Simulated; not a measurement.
Worked example: self-consistent single point of Ru (P-3m1, 2 atoms in the cell) in the unnamed code

Method of the run: PBE (plane waves, PAW; the unnamed code).

This input was run:

Unnamed-code input:
```yaml
# Ru
crystal:
  lattice:
    - [1.35093500, -2.33988800, 0.00000000]
    - [1.35093500, 2.33988800, 0.00000000]
    - [0.00000000, 0.00000000, 4.26716000]
  atoms:
    - { symbol: Ru, position_ang: [1.35093500, 0.77996423, 1.11678831] }
    - { symbol: Ru, position_ang: [1.35093500, -0.77996423, 3.20037000] }
basis:
  ecutwfc: 30.9 Ry
kpoints:
  mp_grid: { grid: [14, 14, 8] }
hamiltonian:
  xc: pbe
  pseudopotentials: { kind: paw }
scf:
  occupations: { method: fermi_dirac, width: 0.0073 Ry }
output:
  forces: true
  eigenvalues: true
  stress: true
```

The program printed (abridged):

```
WARN the atoms were moved onto the symmetric positions of the space group found under crystal.symmetry.tolerance 1.0e-5 (fractional …
WARN dft: RAYON_NUM_THREADS=1 ignored (pool sized by the plan → 1); use --threads N
Pseudopotentials: kind: paw
Pseudopotential: Ru, paw, valence charge 16
Crystal: 2 atoms, lattice volume = 26.977 Å³
Basis set: ecut = 420.4159175005146 eV, 537 PW (Γ), exchange–correlation on 40×40×60 points (8 copies of the dense FFT grid, shifted against one another)
Bands: 20, of which v1, the nominal top of the filled ones, is band 16 counted from 1 (15 counted from 0)
Symmetry: 12 space group operations
Space group: P-3m1 (ITA 164), of the structure as read, at distance tolerance 3.0e-5 Å
k-points: 168 of 1568
Initial density: superposition of atomic densities (neutral atoms: chi_scale 0, normalization atom), corrected by the library's trained network
Initial wavefunctions: pseudopotential atomic-orbital guess
Eigensolver: davidson
Functional: x = pbe(κ = 0.804, μ = 0.2195149727645171), c = pbe(β = 0.06672455060314922)
SCF iter   1: F=—  HF=-11757.371161 eV  |F-HF|=—  |Δ(HF+E_count)|=         —  Δρ=6.59e-3  dr2=2.32e-3  ethr=1.77e-3  ⟨swp⟩=5.0  Hψ=31027  notcnv=0  defer=20
all-band conjugate gradients solve this SCF's bands
automatic band count: the SCF goes on with 24 bands, as 20 were too few: the levels above may hold too much charge
preconditioner: auto → none
SCF iter   2: F=—  HF=-11757.372976 eV  |F-HF|=—  |Δ(HF+E_count)|=   1.82e-3  Δρ=3.85e-3  dr2=8.25e-4  ethr=7.26e-6  ⟨swp⟩=2.0  Hψ=6781  notcnv=0  defer=31
SCF iter   3: F=—  HF=-11757.374054 eV  |F-HF|=—  |Δ(HF+E_count)|=   1.08e-3  Δρ=3.23e-4  dr2=1.36e-5  ethr=2.58e-6  ⟨swp⟩=2.1  Hψ=5062  notcnv=0  defer=31
SCF iter   4: F=—  HF=-11757.374045 eV  |F-HF|=—  |Δ(HF+E_count)|=   8.91e-6  Δρ=1.35e-4  dr2=1.86e-6  ethr=4.26e-8  ⟨swp⟩=2.0  Hψ=6592  notcnv=0  defer=31
SCF iter   5: F=—  HF=-11757.374046 eV  |F-HF|=—  |Δ(HF+E_count)|=   7.97e-7  Δρ=6.61e-5  dr2=6.20e-7  ethr=5.83e-9  ⟨swp⟩=2.0  Hψ=5154  notcnv=0  defer=31
SCF iter   6: F=-11757.374046 eV  HF=-11757.374046 eV  |F-HF|=1.11e-8  |Δ(HF+E_count)|=   1.39e-7  Δρ=1.91e-5  dr2=5.32e-8  ethr=3.13e-10  ⟨swp⟩=5.8  Hψ=17339  notcnv=0
SCF 1 converged in 6 iterations: F = -11757.374046 eV  dr2 = 5.32e-8
SCF converged after 6 iterations
Free energy (F): -11757.374046 eV
Harris-Foulkes:  -11757.374046 eV  (|F-HF|=1.11e-8)
Internal energy: -11757.317116 eV  (E = F + TS)
E sigma→0 (E₀):  -11757.345581 eV
Entropy (-TS):   -0.056930 eV (-28.465 meV/atom)
Fermi energy:    23.723059 eV
--- Per-component energies (eV) ---
  E_band       = -100.717927
  E_kinetic    = 1029.545809
  E_local      = -2505.901305  (includes V_loc(G=0)·N_el)
  E_nonlocal   = 685.996903
  E_hartree    = 806.070130
  E_xc         = -381.678113
  E_vxc        = -479.249977  (∫ρ·V_xc dr)
  E_paw        = -6921.429009  (= ΣΔE_a)
  E_vpaw       = -443.249230  (= ΣTr[D̂ρ^β])
  E_aug_tail   = -0.000387  (compensation charges beyond the density's cutoff)
  E_ewald      = -4469.921144
  E_smearing   = -0.056930  (= −TS)
  E_closure    = 0.000000  (closes the sum)
  Σ components = -11757.374046   (vs F -11757.374046, Δ=0.00e0)
--- Forces (eV/Å), atoms counted from 1 ---
  atom   1  Ru    -0.00000000    -0.00000000    -0.66046292
  atom   2  Ru     0.00000000     0.00000000     0.66046292
  max |Σ_I F_I| component: 9.25e-18 eV/Å
--- Stress (GPa, compression-positive) ---
        7.206567       0.000000       0.000000
        0.000000       7.206567       0.000000
        0.000000       0.000000       7.831473
  P = ⅓ Tr σ = 7.4149 GPa (74.149 kbar)
  The stress holds the Pulay correction. Without it, at fixed plane waves, as pw.x and ABINIT print it: P = 7.3386 GPa
--- Band table (eV; the first three rows and the last of 168) ---
  k-point 0: bands = ["-49.4405", "-49.2244", "-19.9473", "-18.9880", "-18.9880", "-18.8091", "-18.8091", "-18.7630", "15.6909", "17.4449", "21.0742", "21.0742", "21.2869", "21.7327", "21.7327", "22.3295", "22.3295", "24.9165", "24.9165", "25.0512", [...]
  k-point 1: bands = ["-49.4327", "-49.2325", "-19.9050", "-18.9816", "-18.9816", "-18.8157", "-18.8157", "-18.8097", "15.8671", "17.5041", "20.9717", "20.9717", "21.1980", "21.6444", "21.6444", "22.5552", "22.5552", "24.4737", "24.9266", "24.9266", [...]
  k-point 2: bands = ["-49.4106", "-49.2552", "-19.7841", "-18.9632", "-18.9632", "-18.9408", "-18.8343", "-18.8343", "16.3620", "17.6512", "20.8312", "20.8312", "20.9773", "21.4032", "21.4032", "23.0793", "23.0793", "23.1952", "24.8895", "24.8895", [...]
  k-point 167: bands = ["-49.2135", "-49.2102", "-19.7099", "-19.7085", "-19.4376", "-19.3735", "-18.9683", "-18.9631", "18.8146", "18.8681", "19.5023", "19.8049", "20.9372", "20.9882", "22.3996", "22.7319", "24.9741", "24.9902", "31.7066", [...]
```

The run converged in 6 iterations.

The starting cell has typed, rounded lattice constants, without a prior relaxation at this level. Its lattice was rescaled by up to half a per cent. One atom was moved a little off its site on purpose. Spin polarisation is off. With a pressure of about 7 GPa the cell is away from its equilibrium volume at this level. The unnamed code's pressure includes its estimate of the finite-basis (Pulay) stress.
